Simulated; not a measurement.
# BePd (model structure, within 0.1 Å of Pm-3m, No. 221, 2 atoms in the cell)

All values below come from PBEsol (plane waves, PAW).

Run with plane-wave cutoff 520 eV, 20×20×16 k mesh (along the axes of the cell as run), Fermi–Dirac smearing 0.05 eV, scalar-relativistic PAW data made under PBE.

Cell (relaxed at this level):

BePd is taken in the tetragonal space group P4/mmm (No. 123), Pearson symbol tP2. Cell: a = b = 2.769 Å, c = 2.857 Å, α = β = γ = 90.00°. The tetragonal distortion is not settled by this run: at 2 % smaller volume the cell relaxes to nearly cubic (a = 2.777 Å, c = 2.783 Å), and the k mesh differs between a and c, which can itself favour a distortion in so soft a cell. Be on 1d is surrounded by 8 Pd at 2.424 Å (cubic). Pd on 1a has 8 Be at 2.424 Å and 6 Pd at 2.769–2.857 Å. (Neighbours: up to the widest gap in distance over summed covalent radii, below 1.35, at either atom.)

| Property | Value |
|---|---|
| band gap | none |
| bulk modulus B0 | 188 GPa |

Note: the bulk modulus is −V dP/dV from two relaxed cells at ±2 % in volume.

Spin–orbit coupling is not included.

The computed numbers hold no vibrational or temperature effects.

Computing time: about 80 core-seconds for the relaxation alone, without the two cells for the bulk modulus (a rough figure).

A model structure was made by putting elements into a prototype or built by hand; it is no filed structure, need not be a known phase, and can be a saddle point held by its symmetry.
